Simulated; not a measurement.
Start of a relaxation of (Hf,La,Ta)OO alloy cell Hf6LaTaO16 (polar orthorhombic (Pca2_1) start), prepared with a machine-learned potential:

```yaml
crystal:
  lattice:
    - [5.36206, 5.12015, 5.14942]
    - [-5.35338, 5.10855, -5.14690]
    - [-5.35661, 5.11108, 5.15278]
  atoms:
    - { symbol: Hf, position: [0.14374, 0.51157, 0.60228] }
    - { symbol: Hf, position: [0.15686, 0.01659, 0.10106] }
    - { symbol: Hf, position: [0.65064, 0.51658, 0.10149] }
    - { symbol: Ta, position: [0.65930, 0.01370, 0.60475] }
    - { symbol: Ta, position: [0.85372, 0.50280, 0.37957] }
    - { symbol: Hf, position: [0.84453, 0.00233, 0.89021] }
    - { symbol: Hf, position: [0.34998, 0.48857, 0.89132] }
    - { symbol: Hf, position: [0.33980, 0.98464, 0.38954] }
    - { symbol: La, position: [0.36699, 0.25367, 0.62620] }
    - { symbol: Hf, position: [0.36686, 0.76585, 0.12657] }
    - { symbol: Hf, position: [0.87022, 0.27054, 0.13296] }
    - { symbol: Hf, position: [0.86919, 0.75932, 0.64298] }
    - { symbol: La, position: [0.63018, 0.75969, 0.35992] }
    - { symbol: Hf, position: [0.63601, 0.25333, 0.85664] }
    - { symbol: Hf, position: [0.13094, 0.74330, 0.85681] }
    - { symbol: Hf, position: [0.13689, 0.25106, 0.34613] }
    - { symbol: O, position: [0.20554, 0.35968, 0.49049] }
    - { symbol: O, position: [0.22515, 0.84677, 0.99892] }
    - { symbol: O, position: [0.71827, 0.34880, 0.01160] }
    - { symbol: O, position: [0.74138, 0.86763, 0.51915] }
    - { symbol: O, position: [0.77221, 0.52581, 0.61822] }
    - { symbol: O, position: [0.78178, 0.05520, 0.09992] }
    - { symbol: O, position: [0.28148, 0.52385, 0.12016] }
    - { symbol: O, position: [0.26951, 0.98779, 0.62660] }
    - { symbol: O, position: [0.07569, 0.05931, 0.90336] }
    - { symbol: O, position: [0.08453, 0.58069, 0.36696] }
    - { symbol: O, position: [0.59542, 0.06900, 0.39322] }
    - { symbol: O, position: [0.60107, 0.58901, 0.87362] }
    - { symbol: O, position: [0.92366, 0.76820, 0.27122] }
    - { symbol: O, position: [0.89608, 0.28183, 0.75948] }
    - { symbol: O, position: [0.42377, 0.78876, 0.75258] }
    - { symbol: O, position: [0.40223, 0.27412, 0.26820] }
    - { symbol: O, position: [0.62602, 0.49665, 0.35345] }
    - { symbol: O, position: [0.59352, 0.99527, 0.87321] }
    - { symbol: O, position: [0.09866, 0.49260, 0.89000] }
    - { symbol: O, position: [0.10171, 0.98957, 0.38768] }
    - { symbol: O, position: [0.40576, 0.27629, 0.87349] }
    - { symbol: O, position: [0.37128, 0.76597, 0.35916] }
    - { symbol: O, position: [0.90204, 0.26182, 0.35863] }
    - { symbol: O, position: [0.90170, 0.76084, 0.86440] }
    - { symbol: O, position: [0.65435, 0.24691, 0.59281] }
    - { symbol: O, position: [0.61360, 0.74368, 0.09253] }
    - { symbol: O, position: [0.11544, 0.23109, 0.11134] }
    - { symbol: O, position: [0.09802, 0.71835, 0.61113] }
    - { symbol: O, position: [0.35717, 0.51876, 0.64960] }
    - { symbol: O, position: [0.38625, 0.02529, 0.12608] }
    - { symbol: O, position: [0.88965, 0.52295, 0.13791] }
    - { symbol: O, position: [0.88119, 0.02996, 0.64047] }
```

Level of theory: PBE (plane waves to 420 eV, PAW). No spin–orbit coupling; the runs are not spin-polarised. Its k-point mesh 3×3×3, Fermi–Dirac width 0.01 eV.

Held fixed: nothing of the cell; free forces relaxed under 0.03 eV/Å.

Q: What does it relax into, and how much energy is released?

A: The energy falls by 0.081 eV, and the end has space group P1.

```yaml
crystal:
  lattice:
    - [5.39687, 5.13824, 5.17617]
    - [-5.37556, 5.11976, -5.17992]
    - [-5.36217, 5.11596, 5.16224]
  atoms:
    - { symbol: Hf, position: [0.14214, 0.51114, 0.60235] }
    - { symbol: Hf, position: [0.15848, 0.01823, 0.09894] }
    - { symbol: Hf, position: [0.65100, 0.51601, 0.10412] }
    - { symbol: Ta, position: [0.65714, 0.01228, 0.60556] }
    - { symbol: Ta, position: [0.85326, 0.50945, 0.38141] }
    - { symbol: Hf, position: [0.84695, 0.00401, 0.88936] }
    - { symbol: Hf, position: [0.35228, 0.49068, 0.88782] }
    - { symbol: Hf, position: [0.34103, 0.98602, 0.38887] }
    - { symbol: La, position: [0.36748, 0.25716, 0.62155] }
    - { symbol: Hf, position: [0.36787, 0.76511, 0.12429] }
    - { symbol: Hf, position: [0.87195, 0.27196, 0.13268] }
    - { symbol: Hf, position: [0.86826, 0.75979, 0.64465] }
    - { symbol: La, position: [0.62807, 0.76208, 0.35971] }
    - { symbol: Hf, position: [0.63509, 0.25253, 0.85582] }
    - { symbol: Hf, position: [0.13090, 0.74301, 0.85749] }
    - { symbol: Hf, position: [0.13384, 0.24950, 0.34686] }
    - { symbol: O, position: [0.20286, 0.35863, 0.49239] }
    - { symbol: O, position: [0.22389, 0.84662, 0.99982] }
    - { symbol: O, position: [0.71619, 0.34629, 0.01404] }
    - { symbol: O, position: [0.73434, 0.86110, 0.52611] }
    - { symbol: O, position: [0.77397, 0.52635, 0.61784] }
    - { symbol: O, position: [0.78415, 0.05467, 0.10063] }
    - { symbol: O, position: [0.28326, 0.52300, 0.12027] }
    - { symbol: O, position: [0.27257, 0.98773, 0.62722] }
    - { symbol: O, position: [0.07792, 0.06101, 0.90033] }
    - { symbol: O, position: [0.08359, 0.57899, 0.36341] }
    - { symbol: O, position: [0.59481, 0.06525, 0.39499] }
    - { symbol: O, position: [0.60215, 0.58632, 0.87485] }
    - { symbol: O, position: [0.92259, 0.77037, 0.27264] }
    - { symbol: O, position: [0.89552, 0.28135, 0.76089] }
    - { symbol: O, position: [0.42235, 0.78757, 0.75603] }
    - { symbol: O, position: [0.40210, 0.27205, 0.27334] }
    - { symbol: O, position: [0.62673, 0.49916, 0.35353] }
    - { symbol: O, position: [0.59304, 0.99531, 0.87092] }
    - { symbol: O, position: [0.09830, 0.49286, 0.88902] }
    - { symbol: O, position: [0.10094, 0.99006, 0.38644] }
    - { symbol: O, position: [0.40701, 0.27771, 0.87000] }
    - { symbol: O, position: [0.37112, 0.76655, 0.35674] }
    - { symbol: O, position: [0.90053, 0.25485, 0.35972] }
    - { symbol: O, position: [0.90272, 0.76058, 0.86562] }
    - { symbol: O, position: [0.65615, 0.24811, 0.59220] }
    - { symbol: O, position: [0.61483, 0.74444, 0.09146] }
    - { symbol: O, position: [0.11835, 0.23335, 0.10737] }
    - { symbol: O, position: [0.09799, 0.71928, 0.61040] }
    - { symbol: O, position: [0.35580, 0.51909, 0.64853] }
    - { symbol: O, position: [0.38777, 0.02740, 0.12408] }
    - { symbol: O, position: [0.88976, 0.52188, 0.14074] }
    - { symbol: O, position: [0.88096, 0.02918, 0.64097] }
```
